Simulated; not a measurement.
Point-defect migration in rock-salt AgCl

Some mobile defects of rock-salt AgCl. The numbers are results of PBE, PAW (plane waves to 420 eV), not measurements.

Each figure is the lowest single hop between equivalent sites among the routes that converged and passed our checks, counted from the lowest site run. It need not be the barrier to long-range diffusion, and untried routes may lie lower. Climbing-image NEB, static nuclei, fixed cells, no finite-size correction; on the finer meshes named, energies are single points at the band's geometries. Saddle orders were checked for a part of the study's bands only and are not shown. Vacancies start on their lattice site; split forms were not set up. Charge states are imposed.

```csv
Defect,Route,Hop (Å),Direction in the unit cell,Neighbours at the saddle,Cell,Barrier (eV)
"Ag vacancy, charge -1",a nearby Ag jumps into the vacancy,3.82,"(0.01, -0.49, -0.48)",2 Cl at 2.39 Å,"64 sites, 2×2×2 shifted",0.15
"interstitial Ag, charge +1",Ag moves farthest,2.22,"(-0.18, 0.18, -0.30)",Ag at 3.08; 2 Cl at 2.37 Å,"64 sites, 2×2×2 shifted",0.18
"interstitial Cl, charge -1",Cl moves farthest,2.79,"(0.50, 0.00, 0.00)","Ag at 2.54, Ag at 2.61, Ag at 2.63, Ag at 2.87; Cl at 3.07, Cl at 3.16 Å","64 sites, 2×2×2 shifted",0.19
```
